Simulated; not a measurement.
Zinc-blende ZnO (metastable phase) was calculated with Hartree–Fock (PAW).

Settings: plane-wave cutoff 460 eV, 8×8×8 k mesh, Fermi–Dirac smearing 0.01 eV, scalar-relativistic PAW data made under PBE.

The direct gap at Γ against volume; x = 100 ln(V/12.175 Å³). One gap is withheld.

```json
[
 {"V (Å³/atom)": "11.566", "x": "-5.13", "gap (eV)": "?"},
 {"V (Å³/atom)": "11.821", "x": "-2.95", "gap (eV)": "11.177"},
 {"V (Å³/atom)": "12.175", "x": "0.00", "gap (eV)": "11.035"},
 {"V (Å³/atom)": "12.479", "x": "2.47", "gap (eV)": "10.915"},
 {"V (Å³/atom)": "12.784", "x": "4.88", "gap (eV)": "10.797"}
]
```

Task: Fit a straight line to the rows shown, give the volume deformation potential and predict the withheld gap.

Result: Means of the 4 rows: x̄ = 1.100, ȳ = 10.9810 eV. Σ(x − x̄)(y − ȳ) = -1.6391 and Σ(x − x̄)² = 33.778, so the slope is -0.0485 eV per unit of x, and dE_g/d ln V = -4.9 eV. At x = -5.13: 10.9810 + (-0.0485) × (-5.13 − (1.100)) = 11.283 eV. The run gives 11.281 eV, 0.002 eV below the line.

Measured, for comparison: band gap 3.27 eV (temperature not stated, no zero-point or thermal correction, thin film (phase not grown in bulk); the source names no primary; as tabulated in Aras and Kılıç (2014), arXiv:1312.4272). Computed (rounded) less measured: band gap +7.77 eV.

The program is a quantum-chemistry and plane-wave code.
